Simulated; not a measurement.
Ru on the 1x1 (100) surface of rock-salt TiC (cut with top plane C + Ti), one in a 2x2 cell, energies for each (37.6 Å²). Energies are against an atom of hcp Ru, without zero-point or thermal terms; each row is named by its start.

Host crystal: rock-salt TiC, a metal or without a clear band gap (PBE).

The numbers are results of PBE (plane waves to 420 eV, PAW), not measurements.

Slab: 33 atoms, 6.6 Å thick at the start under the adsorbate (thin: gaps and levels are the slab's own); k 5x5x1, smearing 0.1 eV, dipole-corrected; 16 atoms held, the rest relaxed; each run with such symmetry as its start has; spin-polarised, no spin-orbit, no U, no dispersion correction.

A negative adsorption energy means that the adsorbate is more stable on the surface than in its reference. Starts that drift may end in the same place. Heights count from the host atoms within 0.3 Å of the top one.

| starting site | E_ads (eV) | height (Å) | nearest host atom (Å) | bonded to | Δ work function (eV) | lateral drift (Å) | moment (μB) |
|---|---|---|---|---|---|---|---|
| top C | 2.85 | 1.76 | C 1.82 | C + 4 Ti | -1.05 | 0.0 | 1.4 |
| top Ti | 5.00 | 1.92 | Ti 2.18 | Ti | -0.77 | 0.0 | 1.9 |
| hollow C-C-Ti-Ti | 2.41 | 1.54 | C 2.04 | 2 C + 2 Ti | -1.01 | 0.0 | 0.0 |
| bridge C-Ti (span 2.2 Å) | 2.85 | 1.76 | C 1.82 | C + 4 Ti | -1.05 | 1.1 | 1.4 |
